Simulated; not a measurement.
## ZnO: thickness series

Base system: ZnO in the wurtzite structure (space group P6_3mc, No. 186).

```
ZnO
1.0
    3.22975     0.00000     0.00000
   -1.61488     2.79705     0.00000
    0.00000     0.00000     5.21478
Zn O
2 2
Direct
  0.66667   0.33333   0.00204
  0.33333   0.66667   0.50204
  0.66667   0.33333   0.62316
  0.33333   0.66667   0.12316
```

Cartesian axes are those of the cell as printed.

Free-standing slabs (4 atom(s) a layer) normal to the y axis with 15 Å of vacuum; in-plane cell held at bulk.

Computed with Kohn–Sham DFT with the PBEsol functional, run with PAW and 420 eV plane waves, no SOC.

Candidates:
(a) 1 layer
(b) 2 layers
(c) 4 layers

Base values:

```
Quantity    Value
--------  -------
Band gap  0.70 eV
```

**Question.** Order them by band gap, highest first.

**Answer.** (a) 1 layer (1.76 eV), (b) 2 layers (1.29 eV), (c) 4 layers (0.88 eV)

No phonon test of stability was made.
